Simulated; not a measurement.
YSi2 (model structure, started from the CrSi2 type, P6₂22, No. 180, 9 atoms in the cell): properties by level of theory

```csv
level (code),equilibrium lattice constant a (Å),lattice parameter c (Å),enthalpy of formation (eV/atom)
PBE,?,7.281,?
PBEsol,?,7.220,?
PBE-D3(BJ),5.281,?,-0.361
```

Q: Fill in the missing entries.

A: 
- PBE, equilibrium lattice constant a (Å): 5.364
- PBE, enthalpy of formation (eV/atom): -0.292
- PBEsol, equilibrium lattice constant a (Å): 5.292
- PBEsol, enthalpy of formation (eV/atom): -0.369
- PBE-D3(BJ), lattice parameter c (Å): 7.208

The program's density-functional and Hartree–Fock values are scalar-relativistic unless marked +SOC, with PAW data made under PBE.

Computed values are for the static lattice.

A model structure was made by putting elements into a prototype or built by hand; it is no filed structure, need not be a known phase, and can be a saddle point held by its symmetry.
